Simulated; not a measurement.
## I4/mmm Bi2TeO2, response to strain

The reference is Bi2TeO2 (space group I4/mmm, No. 139; a = 3.9667 Å, c = 12.6291 Å; the known layered oxytelluride Bi2O2Te, with its cell relaxed). Axes: x, y, z lie along a, b, c of the conventional cell.

Strains are applied to the cell and any free atomic positions relax; under stress the whole cell relaxes.

Calculations: unnamed code, PBEsol, PAW, cutoff 420 eV, scalar-relativistic without spin-orbit coupling.

Notes on the quantities. energy relative to the base: free energy F.

| change | energy relative to the base | shortest interatomic distance | space group |
|---|---|---|---|
| base | 0 meV/atom | 2.335 Å | I4/mmm (No. 139) |
| isotropic strain +3.53 % | +50 meV/atom | 2.381 Å | I4/mmm (No. 139) |
| uniaxial strain ε_xx = −3.99 % | +15 meV/atom | 2.300 Å | Immm (No. 71) |
| uniaxial stress, 0.5 GPa compression along z | +0.2 meV/atom | 2.335 Å | I4/mmm (No. 139) |

Beyond what the load breaks, stability against distortions was not tested. The final runs are not spin-polarised.
